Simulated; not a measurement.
Start of a relaxation of (ZnS)4/(ZnSe)6 wurtzite (11-20) superlattice on ZnSe (ZnS and ZnSe held in this type, which need not be the stable form):

```
CELL_PARAMETERS angstrom
      7.01030     0.00000     0.00000
      0.00000     6.64665     0.00000
      0.00000     0.00000    19.56268
ATOMIC_POSITIONS crystal
  Zn 0.00000 0.00000 0.00000
  S  0.00000 0.37600 0.00000
  Zn 0.66667 0.50000 0.00000
  S  0.66667 0.87600 0.00000
  Zn 0.50000 0.00000 0.09482
  S  0.50000 0.37600 0.09482
  Zn 0.16667 0.50000 0.09482
  S  0.16667 0.87600 0.09482
  Zn 0.00000 0.00000 0.18963
  S  0.00000 0.37600 0.18963
  Zn 0.66667 0.50000 0.18963
  S  0.66667 0.87600 0.18963
  Zn 0.50000 0.00000 0.28445
  S  0.50000 0.37600 0.28445
  Zn 0.16667 0.50000 0.28445
  S  0.16667 0.87600 0.28445
  Zn 0.00000 0.00000 0.38358
  Se 0.00000 0.37600 0.38358
  Zn 0.66667 0.50000 0.38358
  Se 0.66667 0.87600 0.38358
  Zn 0.50000 0.00000 0.48704
  Se 0.50000 0.37600 0.48704
  Zn 0.16667 0.50000 0.48704
  Se 0.16667 0.87600 0.48704
  Zn 0.00000 0.00000 0.59050
  Se 0.00000 0.37600 0.59050
  Zn 0.66667 0.50000 0.59050
  Se 0.66667 0.87600 0.59050
  Zn 0.50000 0.00000 0.69395
  Se 0.50000 0.37600 0.69395
  Zn 0.16667 0.50000 0.69395
  Se 0.16667 0.87600 0.69395
  Zn 0.00000 0.00000 0.79741
  Se 0.00000 0.37600 0.79741
  Zn 0.66667 0.50000 0.79741
  Se 0.66667 0.87600 0.79741
  Zn 0.50000 0.00000 0.90086
  Se 0.50000 0.37600 0.90086
  Zn 0.16667 0.50000 0.90086
  Se 0.16667 0.87600 0.90086
```

Computed with PBE (plane waves to 420 eV, PAW). Spin–orbit coupling is left out. Its k-point mesh 4×4×2, Fermi–Dirac width 0.01 eV.

Held fixed: cell quantities a, b, angles; free forces relaxed under 0.02 eV/Å.

Task: What does it relax into, and how much energy is released?

Result: The energy falls by 0.228 eV, and the end has space group Pca2_1, which the start had and the run cannot lower.

```
CELL_PARAMETERS angstrom
      7.01030     0.00000     0.00000
      0.00000     6.64665     0.00000
      0.00000     0.00000    19.56599
ATOMIC_POSITIONS crystal
  Zn 0.99434 0.01016 0.00123
  S  0.99239 0.37616 0.00000
  Zn 0.67233 0.51016 0.00123
  S  0.67428 0.87616 0.00000
  Zn 0.49792 0.00864 0.09439
  S  0.49284 0.37828 0.09502
  Zn 0.16875 0.50864 0.09439
  S  0.17383 0.87828 0.09502
  Zn 0.99792 0.00864 0.19006
  S  0.99284 0.37828 0.18942
  Zn 0.66875 0.50864 0.19006
  S  0.67383 0.87828 0.18942
  Zn 0.49434 0.01016 0.28322
  S  0.49239 0.37616 0.28444
  Zn 0.17233 0.51016 0.28322
  S  0.17428 0.87616 0.28444
  Zn 0.00703 0.99565 0.38185
  Se 0.99756 0.37311 0.38369
  Zn 0.65963 0.49565 0.38185
  Se 0.66910 0.87311 0.38369
  Zn 0.50230 0.99700 0.48737
  Se 0.49848 0.37177 0.48679
  Zn 0.16437 0.49700 0.48737
  Se 0.16819 0.87177 0.48679
  Zn 0.00090 0.99755 0.59010
  Se 0.99899 0.37170 0.59089
  Zn 0.66577 0.49755 0.59010
  Se 0.66768 0.87170 0.59089
  Zn 0.50090 0.99755 0.69434
  Se 0.49899 0.37170 0.69356
  Zn 0.16577 0.49755 0.69434
  Se 0.16768 0.87170 0.69356
  Zn 0.00230 0.99700 0.79708
  Se 0.99848 0.37177 0.79766
  Zn 0.66437 0.49700 0.79708
  Se 0.66819 0.87177 0.79766
  Zn 0.50703 0.99565 0.90260
  Se 0.49756 0.37311 0.90076
  Zn 0.15963 0.49565 0.90260
  Se 0.16910 0.87311 0.90076
```
